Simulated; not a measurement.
Base system: CsPbCl3 in the cubic perovskite structure (space group Pm-3m, No. 221; a = 5.736 Å). Axes: x, y, z lie along the cube axes.

Computed with PBE (plane waves to 420 eV, PAW, no spin-orbit coupling).

Before the change:

| Property | Result |
|---|---|
| Band gap | 2.21 eV |
| Pressure | 0.00 GPa |

Modification: the cell is stretched by 2.90 % along x with no lateral relaxation, atoms relaxed at fixed cell.

Task: Estimate the effect on the band gap, energy relative to the base, pressure and electron mass.

Result: The band gap decreases by 0.03 eV, from 2.21 eV to 2.18 eV; the energy rises by 4.3 meV/atom; the pressure (mean of the normal stresses, compression positive) goes from zero to -0.55 GPa; the electron mass comes out as 0.13 mₑ along x, 0.95 mₑ across (at R).

Spin-orbit coupling, missing from the scalar runs, can matter with Pb. The cells carry an imposed strain or load. Effective masses come from finite differences of ±0.01 Å⁻¹. Stability against distortions was not tested. Many cubic perovskites are stable only at high temperature; tilts and polar distortions were not tested. This is not the structure that CsPbCl3 has at room temperature and ambient pressure.

The program is a code for electronic structure.
